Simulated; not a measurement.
A periodic model of amorphous alumina (Al$_{24}$O$_{36}$):

```
CELL_PARAMETERS angstrom
      8.44529     0.00000     0.00000
      0.00000     8.44529     0.00000
      0.00000     0.00000     8.44529
ATOMIC_POSITIONS crystal
  Al 0.11841 0.04452 0.02989
  Al 0.63182 0.16714 0.59606
  Al 0.56553 0.59128 0.90656
  Al 0.42161 0.41677 0.65569
  Al 0.95226 0.29366 0.46530
  Al 0.24707 0.05536 0.63869
  Al 0.53471 0.86375 0.07768
  Al 0.75219 0.53295 0.63329
  Al 0.19013 0.64406 0.66533
  Al 0.89119 0.71760 0.91789
  Al 0.76249 0.66482 0.27226
  Al 0.21156 0.68820 0.03710
  Al 0.01157 0.44067 0.16781
  Al 0.65628 0.34653 0.29920
  Al 0.90080 0.84082 0.53447
  Al 0.27719 0.20512 0.30015
  Al 0.48300 0.79507 0.56295
  Al 0.18151 0.85655 0.35612
  Al 0.81505 0.04026 0.22510
  Al 0.38336 0.54311 0.31540
  Al 0.71039 0.96705 0.82273
  Al 0.39924 0.19309 0.91774
  Al 0.07155 0.31821 0.77466
  Al 0.75623 0.31033 0.93877
  O  0.59013 0.54830 0.22497
  O  0.77078 0.52572 0.85380
  O  0.91435 0.00007 0.03482
  O  0.06986 0.17972 0.60525
  O  0.53001 0.02768 0.94629
  O  0.52800 0.37267 0.91263
  O  0.41545 0.70314 0.00564
  O  0.20889 0.53522 0.18055
  O  0.07851 0.27391 0.29523
  O  0.44226 0.32313 0.32538
  O  0.91645 0.64351 0.11953
  O  0.76222 0.17327 0.41905
  O  0.85348 0.44960 0.32551
  O  0.24532 0.44350 0.78323
  O  0.94650 0.43909 0.62901
  O  0.68386 0.78180 0.94239
  O  0.30182 0.51549 0.51309
  O  0.75443 0.17333 0.77551
  O  0.62169 0.38339 0.56077
  O  0.67322 0.87579 0.23470
  O  0.97860 0.33559 0.97264
  O  0.87902 0.85590 0.74171
  O  0.75160 0.69449 0.48783
  O  0.52957 0.62296 0.69589
  O  0.07971 0.73221 0.50550
  O  0.19924 0.10902 0.84472
  O  0.61439 0.95343 0.61714
  O  0.42175 0.19491 0.67316
  O  0.30526 0.84485 0.67058
  O  0.28635 0.16470 0.09967
  O  0.27630 0.03734 0.42356
  O  0.18905 0.87116 0.13908
  O  0.72131 0.22690 0.13302
  O  0.95819 0.94422 0.35876
  O  0.09588 0.68740 0.86427
  O  0.39113 0.75814 0.36624
```

Methods: PBE, scalar-relativistic without spin-orbit coupling; HSE06, scalar-relativistic without spin-orbit coupling. Neutral PBE cell, which sets geometry, pressure and energy: sampling: a 2×2×2 Γ-centred mesh; Fermi-Dirac width 0.02 eV; no spin polarisation. Exact exchange is cut at the faces of this 8 Å cell, which leaves hybrid gaps a finite-size error.

The cell was made by melting and quenching with the CHGNet potential and then relaxed with DFT. O atoms were pushed apart under 1.9 Å during the dynamics, to hinder bonds among them. It is the lowest in DFT energy of 2 quenches. It is a model cell: composition and starting density were chosen by hand, and all elements were melted together. No dispersion term was used. Its density started from a set value of 3.37 and ended at 3.37 g/cm³. Cooling (nominally 550 K/ps over its main leg) ran many orders faster than in experiment, which tends to leave more defects and strain. One small periodic cell is one sample of the glass; other quenches scatter about these values. The volume was held where the preparation left it.

Task: Give the pressure, the energy against reference phases and the spacing of the highest filled and lowest empty levels.

Result: 
```yaml
Pressure on a 2×2×2 Γ-centred mesh: 1.81 GPa
Largest force and stress component on that mesh (the relaxation ran on one k-point at (1/4, 1/4, 1/4)): 0.01 eV/Å and 2.4 GPa
Energy relative to corundum (lowest mix at this level among the phases computed, not always the ambient ones): 0.172 eV/atom
Level gap on a 2×2×2 Γ-centred mesh (PBE): 3.73 eV
Level gap at the zone centre (PBE): 3.72 eV
Level gap at the zone centre (HSE06): 5.47 eV
Distance between the nearest levels spread over more than a fifth of the atoms or a third of the atoms of their main element (six at least) (PBE, zone centre): 4.21 eV
```

Task: At PBE and the zone centre, how localised are the states just below and above the Fermi level (participation number: the atoms over which a state spreads)?

Result: The highest filled state is spread over 5.8 atoms' worth, largest on O60, with weights by element (charge in smoothed Voronoi cells) O 0.95, Al 0.05. The lowest empty state is spread over 54.3 atoms' worth, largest on Al7, with weights by element (charge in smoothed Voronoi cells) O 0.57, Al 0.43.

At PBE the levels at the filled edge of the gap are localised (band-tail or defect states), and the nearest spread-out levels lie 4.2 eV apart at the zone centre.

Neighbours within Al-Al 2.66 Å, Al-O 2.26 Å, O-O 1.58 Å count as bonded. Two cations that share two anions don't count as bonded, nor two that share one unless they lie closer than Al-Al 2.59 Å.

Added carriers, by PBE, scalar-relativistic without spin-orbit coupling on one k-point at (1/4, 1/4, 1/4). Charged cells keep the cell fixed and stand in a uniform background, with no image correction, at a width of 0.01 eV; where the count is odd the moment is locked at 1 μB, unless the neutral cell bore moments. Each starts from the undistorted neutral geometry alone. PBE's self-interaction favours spread-out carriers, so it can miss traps that a hybrid finds.

Task: What happens at PBE when the cell takes an extra electron and the atoms relax?

Result: Relaxation lowers the charged cell by 0.14 eV. The largest moves are Al7 0.19 Å, O54 0.11 Å, O44 0.11 Å, O29 0.08 Å. The level that holds the added charge spreads over 9.0 atoms' worth, most on Al7 (weight 0.30): a partly localised carrier. No bond crosses its cut-off with a change of over 0.15 Å (metal-metal contacts aside). Made neutral again at that geometry, the cell lies +0.54 eV from the neutral start.

Task: What happens at PBE when the cell takes a hole and the atoms relax?

Result: Relaxation lowers the charged cell by 0.41 eV. The largest moves are O38 0.20 Å, O41 0.18 Å, O60 0.15 Å, Al18 0.15 Å. The level that was emptied spreads over 3.5 atoms' worth, most on O41 (weight 0.37): a localised (trapped) carrier, which neighbours of that atom can share. Bonds formed: Al4-O30. Made neutral again at that geometry, the cell lies +1.10 eV from the neutral start.
